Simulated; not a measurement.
## Point defects in BaF2

The parent structure is an 18-atom supercell of BaF₂ in the fluorite structure (space group Fm-3m, No. 225; a = 6.246 Å) at its relaxed geometry.

One neutral defect a cell, atoms relaxed at fixed cell.

Method: Kohn–Sham DFT with the PBE functional, run with PAW and 420 eV plane waves, no spin-orbit coupling.

```csv
variant,largest displacement of a host atom from its site in the perfect cell,gap of the supercell,pressure
perfect supercell,–,6.73 eV,0.0 GPa
"Ca on a Ba site, symmetric start",0.16 Å,6.36 eV,-2.8 GPa
Ba interstitial (started 2.18 Å from the nearest host atom),0.42 Å,0.12 eV,5.3 GPa
La on a Ba site,0.30 Å,0.30 eV,-1.4 GPa
```

The host is a closed-shell, non-magnetic insulator. The cell is small, so the values are those of an ordered compound at a high defect concentration; dilute-limit values will differ. Defects with a symmetric start kept the site's symmetry and may sit on a saddle; the others started slightly shaken. The starting moment died away for Ca on a Ba site, as expected for an isovalent closed-shell ion. It also died away, wholly or in part, for the Ba interstitial, where another magnetic solution may exist. The gap with La on a Ba site joins edges of opposite spin (a spin-flip gap).
